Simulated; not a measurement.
Input and output of a dielectric-response calculation for HgTe in its high-pressure cinnabar structure (P3_121, 6 atoms in the cell; at ambient pressure HgTe is a zincblende semimetal).

Computed with LDA (PW92), default PAW files made with PBE (plane waves).

```yaml
crystal:
  lattice:
    - [4.67872, 0.00000, 0.00000]
    - [-2.33936, 4.05189, 0.00000]
    - [0.00000, 0.00000, 10.47531]
  atoms:
    - { symbol: Hg, position: [0.31614, 0.31614, 0.00000] }
    - { symbol: Hg, position: [0.68386, 0.00000, 0.33333] }
    - { symbol: Hg, position: [0.00000, 0.68386, 0.66667] }
    - { symbol: Te, position: [0.48557, 0.48557, 0.50000] }
    - { symbol: Te, position: [0.51443, 0.00000, 0.83333] }
    - { symbol: Te, position: [0.00000, 0.51443, 0.16667] }
```

Reference input (self-consistent single point, DFT, LDA (PW92), plane waves, default PAW files made with PBE): basis.ecutwfc = 30.9 Ry; kpoints.mp_grid.grid = 6 6 3; hamiltonian.xc = lda; hamiltonian.pseudopotentials = {kind: paw} (the program's default PAW files); scf.occupations.method = fermi_dirac; scf.occupations.width = 0.0015 Ry. This run's input differs from it in these lines:

Input:
```diff
@@ -13,3 +13,3 @@
 basis:
-  ecutwfc: 30.9 Ry
+  ecutwfc: 24.6 Ry
 kpoints:
@@ -20,7 +20,4 @@
 scf:
-  occupations: { method: fermi_dirac, width: 0.0015 Ry }
-output:
-  forces: true
-  eigenvalues: true
-  stress: true
+  occupations: { method: fixed }
+dielectric: {}
```

Output (repeated stretches shortened):

```
SCF iter   1: F=—  HF=-61049.075354 eV  |F-HF|=—  |Δ(HF+E_count)|=         —  Δρ=4.16e-3  dr2=1.79e-2  ethr=1.77e-3  ⟨swp⟩=5.0  Hψ=11690  notcnv=0  defer=495
all-band conjugate gradients solve this SCF's bands
preconditioner: auto → Resta (q_TF=auto, 2.465 Å⁻¹)
SCF iter   2: F=—  HF=-61049.070239 eV  |F-HF|=—  |Δ(HF+E_count)|=   5.12e-3  Δρ=1.94e-3  dr2=3.35e-3  ethr=1.66e-5  ⟨swp⟩=3.0  Hψ=7391  notcnv=0  defer=502
   [... lines left out ...]
SCF iter   6: F=—  HF=-61049.069774 eV  |F-HF|=—  |Δ(HF+E_count)|=   1.81e-5  Δρ=7.16e-6  dr2=1.57e-7  ethr=2.49e-9  ⟨swp⟩=2.2  Hψ=5035  notcnv=0  defer=302
SCF iter   7: F=—  HF=-61049.069774 eV  |F-HF|=—  |Δ(HF+E_count)|=   3.38e-8  Δρ=1.88e-6  dr2=1.10e-8  ethr=1.45e-10  ⟨swp⟩=2.0  Hψ=3841  notcnv=0  defer=302
SCF iter   8: F=—  HF=-61049.069774 eV  |F-HF|=—  |Δ(HF+E_count)|=   2.87e-9  Δρ=4.86e-7  dr2=5.04e-10  ethr=1.02e-11  ⟨swp⟩=2.0  Hψ=4837  notcnv=0  defer=302
SCF iter   9: F=-61049.069774 eV  HF=-61049.069774 eV  |F-HF|=2.91e-11  |Δ(HF+E_count)|=  7.28e-11  Δρ=1.73e-7  dr2=6.05e-11  ethr=1.00e-12  ⟨swp⟩=11.2  Hψ=15165  notcnv=0
SCF 1 converged in 9 iterations: F = -61049.069774 eV  dr2 = 6.05e-11
DFPT response loops at Γ: preconditioner auto → Resta (q_TF=auto, 2.465 Å⁻¹)  ε∞=10.2 (no band partly filled) …
── the response to a field inside a basis, on 12×12×6 k-points: an SCF that follows is theirs, and a resumed run solves both again ──
Crystal: 6 atoms, lattice volume = 198.587 Å³
Bands: 55, of which v1, the nominal top of the filled ones, is band 54 counted from 1 (53 counted from 0)
k-points: 234 of 864 (irreducible under 2 space group operations, time reversal used)
Initial density: handed on by an earlier stage of this run
   [... lines left out ...]
Free energy (F): -61049.069774 eV
Fermi energy:    8.492499 eV
   [... lines left out ...]
        -0.00000    1.01219   -2.45847
    site 5:
        -2.44176   -0.43181   -0.59206
        -0.43181   -1.94315   -0.34183
        -0.87658   -0.50609   -2.45847
  Z* charge neutrality: 1.365e-2 e pre-enforcement
  solved inside a basis spanned on kpoints, on 12×12×6 k-points, its susceptibility summed on 14×14×6: ε∞ is read to err by 1.0e-1, Z* by 2.9e-2 e (field_mesh …
```

The run took 14 SCF iterations in all, over two SCF solves (the first converged in 9).

Summary of the result:
- Free energy E − TS (on the zero of these files): -61049.0698 eV
- Top of the valence band (on the code's own zero): 8.49 eV
- Gap on the k-point mesh: 0.57 eV
- ε∞ at this k-point mesh, which may be far from converged in small-gap cells (xx, yy, zz): 13.7, 13.7, 19.6
- Born charges at this mesh (mean of the diagonal, e): Hg 2.28, Hg 2.28, Hg 2.28, Te -2.28, Te -2.28, Te -2.28

The starting cell comes from a database of computed structures (which also holds hypothetical and non-ambient phases and stackings), without a prior relaxation at this level. It isn't compressed: the reference input gives a pressure of about -3.7 GPa, so the cell is stretched at this level, and the gap and ε∞ aren't those of the phase under pressure. Its lattice was rescaled by up to half a per cent. Spin-orbit coupling is off. The cutoff lies below the one recommended for these files.

Cost on one core of a shared machine: roughly 20 min.
